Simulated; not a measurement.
**V2N: uniaxial stress, 0.5 GPa compression along x**

Consider V₂N (space group P-31m, No. 162; a = 4.8501 Å, c = 4.4903 Å; a cell from a computed database, its experimental status unchecked). Axes: x lies along a and z along c of the hexagonal cell.

The change: uniaxial stress, 0.5 GPa compression along x; all other stress components relax to zero.

Calculations: unnamed code, PBEsol, PAW, cutoff 420 eV, no spin-orbit coupling. Γ-centred 11×11×10 mesh, Fermi–Dirac width 0.05 eV.

Volume per atom: 10.16 Å³ (base 10.16 Å³)
Space group: C2/m (No. 12) (base P-31m (No. 162))
Shortest interatomic distance: 1.969 Å (base 1.970 Å)
Energy relative to the base (free energy F): 0.0 meV/atom
Band gap: zero (base zero)
Strain response (xx, yy, zz): (−0.13, +0.03, +0.04) % (rough)

Without a gap, meshes like the base's 11×11×10 leave anisotropic stresses uncertain by several tenths of a GPa, and small strain energies with them. Beyond what the load breaks, stability against distortions was not tested. Seeded moments were not kept for the base. The final runs are not spin-polarised. An odd electron count without spin: V2N.
